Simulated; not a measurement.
**Ag on the 1x1 (0001) surface of hcp Co, ferromagnetic, one in a 2x2 cell, started at the site 'bridge Co-Co (span 2.5 Å)'**

Computed with PBE (plane waves to 420 eV, PAW).

Model: 17-atom slab, 6.0 Å thick at the start under the adsorbate (thin: gaps and levels are the slab's own), 7x7x1 mesh, Fermi-Dirac 0.1 eV, dipole correction, 8 atoms held, the rest relaxed; start symmetry kept, larger cells not searched; spin-polarised, no spin-orbit, no U, no dispersion correction. At the end it is bonded to 3 Co. In PBE it is, or lies within 0.03 eV of, the lowest of the starts that converged.

```
Property                                                                                                                                         Result
--------------------------------------------------------------------------------------  ---------------------------------------------------------------
adsorption energy against an atom of fcc Ag                                                                                                     247 meV
work function of the top face                                                                                                                   3.58 eV
change of the work function                                                                                                                    -1.39 eV
change of the step from the bottom to the top vacuum level, against the clean slab                                                             -1.38 eV
energy released by relaxation                                                                                                                   0.23 eV
height of the binding atom over the mean of the host atoms within 0.3 Å of the top one                                                          2.166 Å
magnetic moment of the cell                                                                                                                    26.70 μB
nearest host atoms of the binding atom                                                                         Co at 2.62 Å, Co at 2.62 Å, Co at 2.62 Å
largest move of a host atom                                                                                                                      0.04 Å
note                                                                                    in the relaxation the adsorbate left its starting site by 0.7 Å
cost                                                                                                                     around 80 core-minutes (rough)
```

A negative adsorption energy means that the adsorbate is more stable on the surface than in its reference.
